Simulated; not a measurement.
```
CELL_PARAMETERS angstrom
      4.06417     0.00000     0.00000
      0.00000     5.74176     0.00000
      0.00000     0.00000    29.60964
ATOMIC_POSITIONS crystal
  Ga 0.00000 0.97702 0.99953
  As 0.50000 0.21907 0.00256
  Ga 0.50000 0.46965 0.07005
  As 0.00000 0.71918 0.06793
  Ga 0.00000 0.96901 0.13710
  As 0.50000 0.21945 0.13816
  Ga 0.50000 0.46938 0.20635
  As 0.00000 0.72018 0.20635
  Ga 0.00000 0.96901 0.27561
  As 0.50000 0.21945 0.27455
  Ga 0.50000 0.46965 0.34266
  As 0.00000 0.71918 0.34478
  Ga 0.00000 0.97702 0.41318
  As 0.50000 0.21907 0.41015
  Hg 0.50000 0.49387 0.47841
  S  0.00000 0.78434 0.48261
  Hg 0.00000 0.03038 0.55757
  S  0.50000 0.29941 0.55763
  Hg 0.50000 0.52244 0.63253
  S  0.00000 0.79526 0.63142
  Hg 0.00000 0.01908 0.70635
  S  0.50000 0.29318 0.70635
  Hg 0.50000 0.52244 0.78018
  S  0.00000 0.79526 0.78129
  Hg 0.00000 0.03038 0.85514
  S  0.50000 0.29941 0.85508
  Hg 0.50000 0.49387 0.93430
  S  0.00000 0.78434 0.93010
```

These are PBE (plane waves to 420 eV, PAW) values and carry that method's errors. No spin–orbit coupling; with elements this heavy it can move edges by tenths of an eV. Its k-point mesh 8×6×1, Fermi–Dirac width 0.01 eV.

Problem. This cell holds two materials in layers. Name them, and give its gap.

Solution. A (110) superlattice of 7 layers of GaAs and 7 of HgS (both in the zinc blende type), in-plane lattice that of GaAs; the cell holds Ga7As7Hg7S7 (HgS held in this type, which need not be the stable form); the substrate's cell, relaxed on its own mesh, departs from cubic by 0.1 %.
```
Item                                                                                             Result
----------------------------------------------------------------------  -------------------------------
strain of bulk HgS held on this lattice, in plane and along the normal  -4.08 and -4.17 %, then +4.08 %
PBE gap of the superlattice over the mesh and listed points off it                        under 0.05 eV
```
